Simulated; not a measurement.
# ScCuO2: response to strain

Take ScCuO$_{2}$ (space group P6_3/mmc, No. 194; a = 3.2029 Å, c = 11.2843 Å) as the base. Axes: x lies along a and z along c of the hexagonal cell.

Strains are applied to the cell and any free atomic positions relax; under biaxial strain the out-of-plane vector relaxes too.

The values are results of DFT with PBEsol, PAW potentials and a 420 eV plane-wave cutoff, no spin-orbit coupling, not measurements.

Notes on the quantities. in-plane stress: mean in-plane stress (compression positive).

```csv
case,in-plane stress,out-of-plane strain,shortest interatomic distance,band gap
base,–,–,1.811 Å,2.33 eV
"biaxial strain −3.00 %, plane normal [001], relaxed out of plane",+7.6 GPa,+1.68 %,1.816 Å,2.20 eV
"biaxial strain −2.25 %, plane normal [001], relaxed out of plane",+5.6 GPa,+1.26 %,1.815 Å,2.24 eV
"biaxial strain −1.50 %, plane normal [001], relaxed out of plane",?,?,?,?
"biaxial strain −0.75 %, plane normal [001], relaxed out of plane",+1.8 GPa,+0.42 %,1.813 Å,2.30 eV
```

**Question.** Fill in the withheld entries from the trend.

**Answer.** 
- biaxial strain −1.50 %, plane normal [001], relaxed out of plane, in-plane stress: +3.6 GPa
- biaxial strain −1.50 %, plane normal [001], relaxed out of plane, out-of-plane strain: +0.84 %
- biaxial strain −1.50 %, plane normal [001], relaxed out of plane, shortest interatomic distance: 1.814 Å
- biaxial strain −1.50 %, plane normal [001], relaxed out of plane, band gap: 2.27 eV

Stability against distortions was not tested. No Hubbard U is applied. The final runs are not spin-polarised.
